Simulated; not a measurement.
## Response to strain in V3Si

Take V3Si in the A15 (Cr3Si type) structure (space group Pm-3n, No. 223; a = 4.701 Å) as the base. Axes: x, y, z lie along the cube axes.

Strains are applied to the cell and any free atomic positions relax.

Method: PBE, PAW, 420 eV (no spin-orbit coupling).

Candidates:
(a) uniaxial strain ε_yy = −0.94 %
(b) uniaxial strain ε_zz = −3.67 %
(c) isotropic strain +1.34 %

Notes on the quantities. energy relative to the base: free energy F.

Problem. Order them by energy relative to the base, lowest first.

Solution. (a) uniaxial strain ε_yy = −0.94 % (+0.9 meV/atom), (c) isotropic strain +1.34 % (+12 meV/atom), (b) uniaxial strain ε_zz = −3.67 % (+16 meV/atom)

Without a gap, meshes like the base's 10×10×10 leave anisotropic stresses uncertain by several tenths of a GPa, and small strain energies with them. Stability against distortions was not tested. Seeded moments were not kept for the base. The final runs are not spin-polarised.
